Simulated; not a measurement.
Start of a relaxation of zinc blende AlP, (110) cell, strained to GaAs (held in plane at the lattice of GaAs) (the substrate's cell is 0.1 % off cubic on its mesh, so the two in-plane strains differ):

```yaml
crystal:
  lattice:
    - [4.06417, 0.00000, 0.00000]
    - [0.00000, 5.74176, 0.00000]
    - [0.00000, 0.00000, 3.77579]
  atoms:
    - { symbol: Al, position: [0.00000, 0.00000, 0.00000] }
    - { symbol: P, position: [0.50000, 0.25000, 0.00000] }
    - { symbol: Al, position: [0.50000, 0.50000, 0.50000] }
    - { symbol: P, position: [0.00000, 0.75000, 0.50000] }
```

All values below come from PBE (plane waves to 420 eV, PAW). No spin–orbit coupling. Its k-point mesh 8×6×8, Fermi–Dirac width 0.01 eV.

Held fixed: cell quantities a, b, angles; free forces relaxed under 0.01 eV/Å.

Task: What does it relax into, and how much energy is released?

Result: The energy falls by 0.023 eV, and the end has space group Imm2, which the start had and the run cannot lower.

```yaml
crystal:
  lattice:
    - [4.06417, 0.00000, 0.00000]
    - [0.00000, 5.74176, 0.00000]
    - [0.00000, 0.00000, 3.81081]
  atoms:
    - { symbol: Al, position: [0.00000, 0.00351, 0.00000] }
    - { symbol: P, position: [0.50000, 0.24649, 0.00000] }
    - { symbol: Al, position: [0.50000, 0.50351, 0.50000] }
    - { symbol: P, position: [0.00000, 0.74649, 0.50000] }
```
